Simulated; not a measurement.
Base system: SnS in the GeS type structure (space group Pnma, No. 62; a = 11.1550 Å, b = 3.9998 Å, c = 4.2614 Å). Axes: x, y, z lie along a, b, c of the conventional cell.

It is then changed as follows: tensile biaxial strain of 2.20 % in the plane normal to [001], as in epitaxy on a mismatched substrate; the out-of-plane cell vector and the atoms relax.

The values are results of PBE-D3(BJ) (plane waves to 420 eV, PAW, no spin-orbit coupling), not measurements.

Base, band edges from the VBM (valence, conduction): R -1.78, 2.56; S -1.05, 1.58; T -1.60, 2.73; Y -0.85, 1.16; U -0.06, 1.34; X -0.73, 2.63; Z -0.13, 1.43; Γ -0.69, 0.78 eV.

### Question
Give the band edges at the high-symmetry points of the new zone, measured from its valence-band maximum.

### Answer
| point | valence edge (eV) | conduction edge (eV) |
|---|---|---|
| Γ | -0.57 | 0.67 |
| X | -0.58 | 2.56 |
| S | -0.75 | 1.77 |
| Y | -0.54 | 1.40 |
| Z | -0.19 | 1.40 |
| U | -0.11 | 1.34 |
| R | -1.77 | 2.65 |
| T | -1.64 | 2.82 |

The gap is 0.67 eV, indirect, Γ–Z (83 % along) → Γ.

Stability against distortions was not tested.

The program is a code for electronic structure.
